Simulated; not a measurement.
A thermal frame of Al3Sc (Cu3Au type, fully ordered), cell Sc8Al24, begun in the crystal structure [in the run: it stayed crystalline; mean temperature 772 K (target 800 K); density 2.91 g/cm³, volume +4 % from the start crystal's], from MD with PBE at 800 K. Computed with PBE (plane waves, PAW).

- plane-wave cutoff = 420 eV
- k-points = 2x2x2 mesh shifted by half a step
- Fermi-Dirac width = 0.086 eV
- spin = not polarised; no spin-orbit coupling

A check of the k-sampling: on the last frame of the same run a denser mesh moved the PBE forces by 0.041 eV/Å rms, the static pressure by -0.03 GPa and the free energy by 8 meV/atom.

```xyz
32
Lattice="8.3150 0.0000 0.0000 0.0000 8.3150 0.0000 0.0000 0.0000 8.3150" Properties=species:S:1:pos:R:3:forces:R:3 pbc="T T T"
Al    0.0539    2.1708    1.4064  -0.112   0.603  -0.053
Al    2.1454    0.2658    1.4874  -0.377   0.802  -0.198
Al    1.9880    2.5990   -0.7216   0.556  -0.992   0.164
Sc    0.0130    0.2407   -0.6817   0.332   1.159   0.528
Al    0.0521    2.3957    5.4702  -0.436  -0.236   0.347
Al    2.1765    0.5138    5.7679  -0.654  -0.604  -1.330
Al    2.1336    2.4410    3.5302  -0.272  -0.384  -0.161
Sc   -0.0871    0.1795    3.6193   1.070   1.103  -0.981
Al    0.3977    6.4563    1.3942  -1.450   0.671  -0.501
Al    2.1478    4.4557    1.2475   0.491  -0.182   0.583
Al    2.2454    6.5125   -0.7334  -0.570   0.311  -0.283
Sc    0.0302    4.4617   -0.6448  -0.492   0.363   0.021
Al    0.0124    6.7602    5.7158  -0.036  -1.518  -0.706
Al    1.8138    4.3673    5.4864   1.324   0.972   0.135
Al    2.0987    6.6596    3.3768   0.413  -0.449   1.092
Sc    0.1727    4.5023    3.2627  -1.252  -0.214   1.007
Al    4.1817    2.4770    1.7259   0.084  -0.152  -1.772
Al    6.3270    0.1379    1.3820  -0.320   0.739   0.407
Al    6.1210    2.4290   -0.5896   0.632  -0.388  -0.080
Sc    4.0430    0.4757   -0.6790   1.233  -0.365   0.422
Al    4.1878    2.5636    5.5255  -0.157  -0.494   0.351
Al    6.0809    0.4359    5.4444   0.599  -0.268   1.127
Al    6.3422    2.4508    3.4155  -0.003  -0.070   0.164
Sc    4.2024    0.3885    3.5120  -0.376  -0.497  -0.049
Al    4.0281    6.6989    1.3263   0.848  -0.627   0.313
Al    6.2577    4.4682    1.3173   0.152   0.261   0.639
Al    6.2985    6.6669   -0.5250  -0.324  -0.671  -0.817
Sc    4.2634    4.5310   -0.6899  -0.484  -0.231   0.049
Al    4.1734    6.3918    5.4175   0.006   1.126   0.827
Al    6.3843    4.3139    5.6262  -0.274   0.723  -0.564
Al    6.2411    6.5830    3.5255   0.059  -0.531  -0.167
Sc    4.2082    4.5238    3.5088  -0.210   0.041  -0.514
```

```json
{
 "free energy on this k-sampling (the code's own zero, not an all-electron total)": "-29998.1 eV",
 "static pressure (no kinetic part)": "-0.63 GPa",
 "rms_force_component": "0.648 eV/Å",
 "largest_force": "1.82 eV/Å on atom 8"
}
```

Static stress tensor (GPa, compression positive):
```
-1.05   0.00   0.38
 0.00  -0.57   0.35
 0.38   0.35  -0.26
```
